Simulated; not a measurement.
A run: C with a change (biaxial strain +1.31 %, plane normal [110], relaxed out of plane); the program, PBE, PAW, cutoff 420 eV, no spin-orbit coupling, earlier PAW set.

Input:

Input:
```yaml
crystal:
  lattice:
    - [0, 0, -2.5214398664]
    - [-1.2792988168, 1.8092017371, -1.2607199332]
    - [1.2792988168, 1.8092017371, -1.2607199332]
  atoms:
    - { symbol: C, position: [0.500076461, 0.499923539, 0.499923539] }
    - { symbol: C, position: [0.749923539, 0.750076461, 0.750076461] }
basis: { ecutwfc: 420, ecutrho_ratio: 4, xc_grid: 2, fft_grid_basis: typed }
kpoints: { mp_grid: { grid: [16, 16, 16] } }
hamiltonian:
  xc: pbe
  dispersion: none
  pseudopotentials: { paw: { folder: ./paw }, kind: paw }
scf: { occupations: { method: fermi_dirac, width: 0.05 }, convergence: { dr2_threshold: 0.0000000002 } }
output: { forces: true, stress: true }
checkpoint: { write: state.ck, write_every: 1000 }
```

Output (explanatory and most iteration lines left out):

```
Pseudopotential: C, paw, valence charge 4
Crystal: 2 atoms, lattice volume = 11.672 Å³
Basis set: ecut = 420 eV, 255 PW (Γ), exchange–correlation on 36×36×36 points (8 copies of the dense FFT grid, shifted against one another)
Bands: 8, of which v1, the nominal top of the filled ones, is band 4 counted from 1 (3 counted from 0)
Symmetry: 8 space group operations
Space group: Imma (ITA 74), of the structure as read, at distance tolerance 2.3e-5 Å
k-points: 621 of 4096
Functional: x = pbe(κ = 0.804, μ = 0.2195149727645171), c = pbe(β = 0.06672455060314922)
SCF iter   1: F=—  HF=-502.108402 eV  |F-HF|=—  |Δ(HF+E_count)|=         —  Δρ=1.32e-1  dr2=1.45e0  ethr=3.10e-3  ⟨swp⟩=4.5  Hψ=31645  notcnv=0
SCF iter   2: F=—  HF=-501.668639 eV  |F-HF|=—  |Δ(HF+E_count)|=   4.40e-1  Δρ=5.79e-2  dr2=2.63e-1  ethr=3.10e-3  ⟨swp⟩=3.0  Hψ=14485  notcnv=0
SCF 1 converged in 7 iterations: F = -501.600407 eV  dr2 = 1.06e-12
SCF converged after 7 iterations
Free energy (F): -501.600407 eV
Internal energy: -501.600407 eV  (E = F + TS)
E sigma→0 (E₀):  -501.600407 eV
Fermi energy:    14.847975 eV
--- Forces (eV/Å), atoms counted from 1 ---
  atom   1  C     -0.00000000    -0.00003464    -0.00000000
  atom   2  C      0.00000000     0.00003464     0.00000000
--- Stress (GPa, compression-positive) ---
      -15.523690      -0.000000      -0.000000
       -0.000000     -14.505610       0.000000
       -0.000000       0.000000       0.000586
  P = ⅓ Tr σ = -10.0096 GPa (-100.096 kbar)
```

A biaxial case was relaxed in a doubled cell and then solved in the primitive one. No phonon test of stability was made. The cell was made from C in the diamond structure (space group Fd-3m, No. 227) by this change: biaxial strain +1.31 %, plane normal [110], relaxed out of plane.
